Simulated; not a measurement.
Input and output of a self-consistent single point for Na2Te (P1, 3 atoms in the cell) (unnamed code)

Computed with r2SCAN, default PAW files made with PBE (plane waves; the unnamed code).

Input:

Unnamed-code input:
```yaml
crystal:
  lattice:
    - [0.00000000, 3.65000000, 3.65000000]
    - [3.65000000, 0.00000000, 3.65000000]
    - [3.65000000, 3.65000000, 0.00000000]
  atoms:
    - { symbol: Na, position_ang: [1.78121460, 1.78586470, 1.84741100] }
    - { symbol: Na, position_ang: [5.48791370, 5.50359775, 5.35629105] }
    - { symbol: Te, position_ang: [0.03087170, 0.01053755, 0.09629795] }
basis:
  ecutwfc: 36.7 Ry
kpoints:
  mp_grid: { grid: [4, 4, 4] }
hamiltonian:
  xc: r2scan
  pseudopotentials: { kind: paw }
scf:
  occupations: { method: gaussian, width: 0.0073 Ry }
output:
  forces: true
  eigenvalues: true
  stress: true
```

Output (repeated stretches shortened):

```
WARN basis.ecutwfc = 499.3289376138798 eV is below the records' recommended cutoff, and the density's cutoff is lower with it unless basis.ecutrho_ratio is …
WARN dft: RAYON_NUM_THREADS=1 ignored (pool sized by the plan → 1); use --threads N
Pseudopotentials: kind: paw
Pseudopotential: Na, paw, valence charge 9
Pseudopotential: Te, paw, valence charge 16
Crystal: 3 atoms, lattice volume = 97.254 Å³
Basis set: ecut = 499.3289376138798 eV, 2445 PW (Γ), exchange–correlation on 160×160×160 points (64 copies of the dense FFT grid, shifted against one another)
Bands: 21, of which v1, the nominal top of the filled ones, is band 17 counted from 1 (16 counted from 0)
Symmetry: 1 space group operations
Space group: P1 (ITA 1), of the structure as read, at distance tolerance 4.6e-5 Å
k-points: 36 of 64 (time reversal used)
PAW frozen core: Na, regenerated for the run's functional
PAW frozen core: Te, regenerated for the run's functional
Initial density: superposition of atomic densities (neutral atoms: chi_scale 0, normalization atom), corrected by the library's trained network
Initial wavefunctions: pseudopotential atomic-orbital guess
Eigensolver: davidson
Functional: x = r2scan, c = r2scan; τ floored in thin density (d = 2e-4 eV/Å³)
SCF iter   1: F=—  HF=-9975.378718 eV  |F-HF|=—  |Δ(HF+E_count)|=         —  Δρ=6.03e-3  dr2=1.63e-2  dr2_τ=1.33e-3  ethr=1.77e-3  ⟨swp⟩=5.5  Hψ=3605  notcnv=0
all-band conjugate gradients solve this SCF's bands
preconditioner: auto → none
SCF iter   2: F=—  HF=-9975.385737 eV  |F-HF|=—  |Δ(HF+E_count)|=   7.02e-3  Δρ=1.41e-3  dr2=1.22e-3  dr2_τ=3.80e-4  ethr=4.79e-5  ⟨swp⟩=2.0  Hψ=1800  notcnv=0
SCF iter   3: F=—  HF=-9975.386302 eV  |F-HF|=—  |Δ(HF+E_count)|=   5.65e-4  Δρ=4.44e-4  dr2=9.61e-5  dr2_τ=1.38e-5  ethr=3.59e-6  ⟨swp⟩=2.0  Hψ=1368  notcnv=0
SCF iter   4: F=—  HF=-9975.386406 eV  |F-HF|=—  |Δ(HF+E_count)|=   1.04e-4  Δρ=7.88e-5  dr2=5.12e-6  dr2_τ=2.70e-7  ethr=2.83e-7  ⟨swp⟩=2.0  Hψ=1330  notcnv=0
SCF iter   5: F=—  HF=-9975.386408 eV  |F-HF|=—  |Δ(HF+E_count)|=   1.53e-6  Δρ=1.29e-5  dr2=2.42e-7  dr2_τ=7.20e-9  ethr=1.51e-8  ⟨swp⟩=2.0  Hψ=1296  notcnv=0
SCF iter   6: F=-9975.386408 eV  HF=-9975.386408 eV  |F-HF|=1.74e-9  |Δ(HF+E_count)|=   2.81e-8  Δρ=1.84e-6  dr2=1.31e-9  dr2_τ=2.61e-10  ethr=2.94e-10  ⟨swp⟩=6.2  Hψ=3245  notcnv=0
SCF 1 converged in 6 iterations: F = -9975.386408 eV  dr2 = 1.31e-9
SCF converged after 6 iterations
Free energy (F): -9975.386408 eV
Harris-Foulkes:  -9975.386408 eV  (|F-HF|=1.74e-9)
Internal energy: -9975.386408 eV  (E = F + TS)
E sigma→0 (E₀):  -9975.386408 eV
Fermi energy:    3.864446 eV
--- Per-component energies (eV) ---
  E_band       = -788.883486
  E_kinetic    = 422.819161
  E_local      = -4355.257995  (includes V_loc(G=0)·N_el)
  E_nonlocal   = -77.884937
  E_hartree    = 1963.143487
  E_xc         = -189.266426
  E_vxc        = -222.766773  (∫ρ·V_xc dr)
  E_paw        = -5222.758457  (= ΣΔE_a)
  E_vpaw       = -498.746132  (= ΣTr[D̂ρ^β])
  E_aug_tail   = -0.000042  (compensation charges beyond the density's cutoff)
  E_vtau       = 16.666194  (kinetic-family band-sum trace: ∫τ·v_τ [+ j·A + Jᵃ·Aᵃ] dr)
  E_ewald      = -2516.413518
  E_core_change = 0.232321  (= ΣΔE_core)
  E_smearing   = -0.000000  (= −TS)
  E_closure    = 0.000000  (closes the sum)
  Σ components = -9975.386408   (vs F -9975.386408, Δ=0.00e0)
--- Forces (eV/Å), atoms counted from 1 ---
  atom   1  Na     0.12705301     0.10891369     0.03793809
  atom   2  Na     0.01268861    -0.06682241     0.31544616
  atom   3  Te    -0.13973872    -0.04212263    -0.35348010
  max |Σ_I F_I| component: 9.59e-5 eV/Å
--- Stress (GPa, compression-positive) ---
        0.071745      -0.316440       0.244861
       -0.316440       0.085960       0.145645
        0.244861       0.145645      -0.023891
  P = ⅓ Tr σ = 0.0446 GPa (0.446 kbar)
  The stress holds the Pulay correction. Without it, at fixed plane waves, as pw.x and ABINIT print it: P = 0.0327 GPa
--- Band table (eV; the first three rows and the last of 36) ---
  k-point 0: bands = ["-50.8402", "-50.8374", "-32.7672", "-32.7666", "-32.7618", "-32.7571", "-32.7564", "-21.2655", "-21.2630", "-21.2591", "-21.2454", "-21.2415", "-21.2391", "-6.9102", "2.4611", "2.5043", "2.5766", "5.1523", "8.8194", "8.8218", "8.8295"]
  k-point 1: bands = ["-50.8400", "-50.8377", "-32.7672", "-32.7665", "-32.7617", "-32.7570", "-32.7564", "-21.2643", "-21.2612", "-21.2573", "-21.2483", "-21.2436", "-21.2413", "-6.7975", "1.4944", "2.3641", "2.4084", "6.2998", "8.6460", "8.8347", "8.8573"]
  k-point 2: bands = ["-50.8396", "-50.8380", "-32.7672", "-32.7665", "-32.7616", "-32.7570", "-32.7564", "-21.2623", "-21.2589", "-21.2547", "-21.2519", "-21.2462", "-21.2441", "-6.6772", "0.7902", "2.2748", "2.3186", "6.6139", "8.4211", "8.4494", "8.9737"]
  k-point 35: bands = ["-50.8395", "-50.8381", "-32.7671", "-32.7664", "-32.7617", "-32.7571", "-32.7564", "-21.2627", "-21.2593", "-21.2555", "-21.2510", "-21.2469", "-21.2431", "-6.6728", "0.7427", "2.2735", "2.3720", "6.6332", "8.4252", "8.5169", "8.9552"]
```

The run converged in 6 iterations.

The starting cell comes from a database of published, mostly measured structures (it also holds non-ambient and calculated ones), without a prior relaxation at this level. Its atoms were displaced at random from the sites of space group no. 225. Spin-orbit coupling is off. The unnamed code's pressure includes its estimate of the finite-basis (Pulay) stress. The cutoff lies below the one recommended for these files.
